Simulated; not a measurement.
A worked fit of the energy against the vacuum, with one run withheld: a (001) slab of TiN (cut from a parent of space group no. 225; 8 atoms in the cell)

```yaml
crystal:
  lattice:
    - [3.01312, 0.00000, 0.00000]
    - [-3.01312, 3.01312, 0.00000]
    - [0.00000, 0.00000, 36.39181]
  atoms:
    - { symbol: N, position: [0.00000, 0.50000, 0.47073] }
    - { symbol: N, position: [0.00000, 0.00000, 0.41218] }
    - { symbol: N, position: [0.00000, 0.50000, 0.58782] }
    - { symbol: N, position: [0.00000, 0.00000, 0.52927] }
    - { symbol: Ti, position: [0.00000, 0.00000, 0.47073] }
    - { symbol: Ti, position: [0.00000, 0.50000, 0.41218] }
    - { symbol: Ti, position: [0.00000, 0.00000, 0.58782] }
    - { symbol: Ti, position: [0.00000, 0.50000, 0.52927] }
```

Method: PBEsol, default PAW files made with PBE (plane waves).

Base settings: basis.ecutwfc = 30.9 Ry; kpoints.mp_grid.grid = 12 12 1; hamiltonian.xc = pbesol; hamiltonian.pseudopotentials = {kind: paw} (the program's default PAW files); scf.occupations.method = fermi_dirac; scf.occupations.width = 0.0073 Ry.

The last step of the ladder, which sets the zero, is vacuum between outermost atoms (Å) = 30.0.

The starting cell has typed, rounded lattice constants, without a prior relaxation at this level. The slab is cut from that crystal, and its faces are unrelaxed. Its lattice was rescaled by up to half a per cent. Spin polarisation is off, so a magnetic state, if there is one, cannot be reached. Forces in the cell shown exceed 1 eV/Å.

The differences are negative here: closer images bind.

An empirical form: the interaction of two facing surfaces decays exponentially with the gap, by the tails of the wave functions or, on ionic faces, by the in-plane pattern of charges: ln|ΔF| = a + b·d. One k-point is taken across the vacuum.

| vacuum (Å) | size of F less the last step's (meV/atom) | ln of it |
|---|---|---|
| 4.0 | 18.61 | 2.924 |
| 5.0 | 8.16 | 2.099 |
| 6.0 | 3.66 | 1.297 |
| 7.0 | ? | ? |
| 8.0 | 0.74 | -0.301 |

### Question
Fit the line to the 4 rows given and predict the withheld one.

### Answer
Means: x̄ = 5.7500, ȳ = 1.5047. Σ(x − x̄)(y − ȳ) = -7.044 and Σ(x − x̄)² = 8.750, so b = -0.8051 and a = ȳ − b·x̄ = 6.1340; the decay length is 1.24 Å. The largest residual of the fitted rows is 0.010. At x = 7.0 the line gives 0.498, that is 1.65 meV/atom. The run gave 1.64 meV/atom, a miss of 0.01 meV/atom (1 %). The table is a window of a longer ladder. The rows were chosen because the form fits them, the withheld one included, so this shows the method and is no test of the form.

Left out of this page: 7 runs of the series outside the window shown, repeating another row's setting, or not comparable.

Keys are those of the program.
